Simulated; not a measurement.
Start from PbZrO3 (space group R3c, No. 161; a = 5.912 Å, c = 14.697 Å (hexagonal axes); a hypothetical phase, not in the database extracts checked).

All numbers come from an electronic-structure code, PBE, PAW, cutoff 420 eV, without spin-orbit coupling.

For the base:

The valley order is F (1/2, 0, 1/2) 3.06 eV; T (1/2, 1/2, 1/2) 3.61 eV; L (0, 0, 1/2) 3.67 eV; Γ 3.68 eV and the width of the top valence band comes out as 0.64 eV.

One thing is altered: a hydrostatic pressure of 0.7 GPa.

**Question.** Predict the new valley order.

**Answer.** The valley order (the lowest conduction-band minima on the path, energy above the VBM, named in the base's zone) goes from F (1/2, 0, 1/2) 3.06 eV; T (1/2, 1/2, 1/2) 3.61 eV; L (0, 0, 1/2) 3.67 eV; Γ 3.68 eV to F (1/2, 0, 1/2) 3.04 eV; T (1/2, 1/2, 1/2) 3.56 eV; L (0, 0, 1/2) 3.64 eV; Γ 3.65 eV.

**Question.** Estimate the effect on the width of the top valence band.

**Answer.** The width of the top valence band hardly moves (0.64 eV against 0.66 eV).

With Pb present, leaving out spin-orbit coupling can change the band edges. The levels and masses belong to the bands next to the band gap. Load acts through the strain it causes; cell and atoms are relaxed under it. No phonon test of stability was made.
